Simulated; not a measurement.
## PbS, element substitutions

Take PbS in the rock salt structure (space group Fm-3m, No. 225) as the base.

```
CELL_PARAMETERS angstrom
      0.00000     2.95132     2.95132
      2.95132     0.00000     2.95132
      2.95132     2.95132     0.00000
ATOMIC_POSITIONS crystal
  S  0.00000 0.00000 0.00000
  Pb 0.50000 0.50000 0.50000
```

Each row replaces one element on all its sites; cell and atoms are relaxed.

Computed with PBEsol (plane waves to 420 eV, PAW, no spin-orbit coupling).

```tsv
case	band gap	lattice parameter a
base	0.19 eV	5.903 Å
Pb → C	zero	4.198 Å
Pb → Tl	zero	5.726 Å
S → Se	0.17 eV	6.102 Å
```

With Pb present, leaving out spin-orbit coupling can change the band edges. Stability against distortions was not tested. As relaxed here, CS and TlS are hypothetical phases, not in the database extracts checked. All final runs are without spin polarisation. An odd electron count without spin: TlS. A zero or small gap of PbS and PbSe can be the functional's error rather than a property of the material.

The program is a first-principles code.
